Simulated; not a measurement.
Band gap (eV)

Cell A: AlP (zinc blende, F-43m), 2 atoms in the cell, k-point mesh 10×10×10 on the run's own vectors. Conventional cell: a = b = c = 5.507 Å, α = β = γ = 90.00°.

Cell B: GaP (zinc blende, F-43m), 2 atoms in the cell, k-point mesh 10×10×10 on the run's own vectors. Conventional cell: a = b = c = 5.506 Å, α = β = γ = 90.00°.

Cell C: InP (zinc blende, F-43m), 2 atoms in the cell, k-point mesh 10×10×10 on the run's own vectors. Conventional cell: a = b = c = 5.961 Å, α = β = γ = 90.00°.

All numbers come from an electronic-structure code, plane waves with PAW, its PAW set soft_1, cutoff 420 eV, 500 eV for r2SCAN. The structures are at rest with PBE; other levels are single points on them. Neutral cells; Fermi-Dirac smearing of at most 0.05 eV in the solids, energies taken to zero width. The lattices are those relaxed with PBE, so at other levels the solids can be strained, which adds to the spread. Spin-orbit coupling is left out. A dispersion term ran beside these levels; it doesn't touch the electrons. Gaps are highest filled to lowest empty Kohn-Sham level on the run's k-point mesh, states of defects and surfaces included; edges off the mesh make the true gap smaller, and under 0.08 eV counts as none.

| system | PBE | r2SCAN |
|---|---|---|
| A | 1.63 (indirect) | 1.95 (indirect) |
| B | 1.58 (direct) | 1.90 (indirect) |
| C | 0.44 (direct) | ? |

### Question
What belongs in the gaps?

### Answer

- C, r2SCAN: 0.87 (direct)
